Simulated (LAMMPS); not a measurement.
MD of Al (fcc) with 50 % of Al sites Fe at zero pressure over temperature, 4000 atoms; each row names its start.

Computed with classical MD, pair style eam/fs, file AlFe_mm.eam.fs, run in LAMMPS.

```csv
"T (K), start",state,volume,enthalpy,"first peak of g(r), Al-Fe",coordination number of Al by Fe,D(Al),D(Fe)
"300, crystal",crystal; no diffusion seen in 30 ps,12.7777 ± 0.0002 Å³/atom,-3.8054 ± 0.0001 eV/atom,"2.59 Å, height 8.0",6.00 (counted to 3.14 Å),-,-
"960, crystal",crystal; no diffusion seen in 30 ps,13.0913 ± 0.0005 Å³/atom,-3.6277 ± 0.0002 eV/atom,"2.59 Å, height 4.7",6.04 (counted to 3.22 Å),-,-
"1300, melt",liquid,13.779 ± 0.002 Å³/atom,-3.4238 ± 0.0005 eV/atom,"2.54 Å, height 3.3",6.28 (counted to 3.46 Å),(1.10 ± 0.03) × 10^-5 cm²/s,(1.11 ± 0.02) × 10^-5 cm²/s
"1580, melt",liquid,14.215 ± 0.004 Å³/atom,-3.3102 ± 0.0004 eV/atom,"2.53 Å, height 3.0",6.20 (counted to 3.50 Å),(3.18 ± 0.06) × 10^-5 cm²/s,(3.03 ± 0.08) × 10^-5 cm²/s
"1920, melt",liquid,14.783 ± 0.004 Å³/atom,-3.1771 ± 0.0006 eV/atom,"2.52 Å, height 2.7",5.99 (counted to 3.50 Å),(6.5 ± 0.1) × 10^-5 cm²/s,(6.30 ± 0.07) × 10^-5 cm²/s
```

Caution: the potential EAM-type AlFe_mm.eam.fs is made for dilute Fe in Al.

Caution (rows 300, crystal; 960, crystal): the random arrangement on this lattice is imposed, and need not be a phase that exists in equilibrium.

Caution (rows 960, crystal; 1300, melt; 1580, melt; 1920, melt): a run this short can hold a crystal over, or a liquid under, the potential's own melting point, which these runs don't give.

States go by the mean squared displacement: a species diffuses where it passes 1.5 Å², still rises and gives D over 1e-6 cm²/s; a crystal has left its structure where atoms lie 0.35 Å off their sites on average or a cubic box changes its shape by 3 %, or the axial ratios of another lie 8 % off the starting cell's, which the potential's own relaxation can also do.

Errors of D are the spread over four groups of atoms in one short run; a floor of about 5 %, a picked value, is safer.

Errors shown are sampling errors alone.
